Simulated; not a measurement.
Start from TaN in the rock salt structure (space group Fm-3m, No. 225; a = 4.417 Å). Axes: x, y, z lie along the cube axes.

Computed with PBE, no spin-orbit coupling.

Strains are applied to the cell and any free atomic positions relax; under stress the whole cell relaxes.

One change was made to it. Results:

| quantity | base | after |
|---|---|---|
| band gap | zero | zero |
| energy relative to the base (free energy F) | 0 meV/atom | +15 meV/atom |

Which of these changes matches the shifts?
(A) strain tensor (xx, yy, zz, yz, xz, xy) = (+0.45, −0.19, −1.74, +0.90, −0.20, −0.33) %
(B) isotropic strain −1.91 %
(C) strain tensor (xx, yy, zz, yz, xz, xy) = (−0.40, −0.81, −1.97, −0.09, +0.93, −0.05) %
(D) uniaxial stress, 3 GPa tension along z
(E) uniaxial strain ε_zz = +1.85 %

C, strain tensor (xx, yy, zz, yz, xz, xy) = (−0.40, −0.81, −1.97, −0.09, +0.93, −0.05) %. For comparison, the energy relative to the base in the other runs: isotropic strain −1.91 % gives +39 meV/atom; uniaxial stress, 3 GPa tension along z gives +0.5 meV/atom; uniaxial strain ε_zz = +1.85 % gives +7.5 meV/atom; strain tensor (xx, yy, zz, yz, xz, xy) = (+0.45, −0.19, −1.74, +0.90, −0.20, −0.33) % gives +8.6 meV/atom.

Without a gap, meshes like the base's 18×18×18 leave anisotropic stresses uncertain by several tenths of a GPa, and small strain energies with them. Stability under load was not tested beyond the relaxation. The final runs are not spin-polarised. This is not the structure that TaN has at room temperature and ambient pressure.
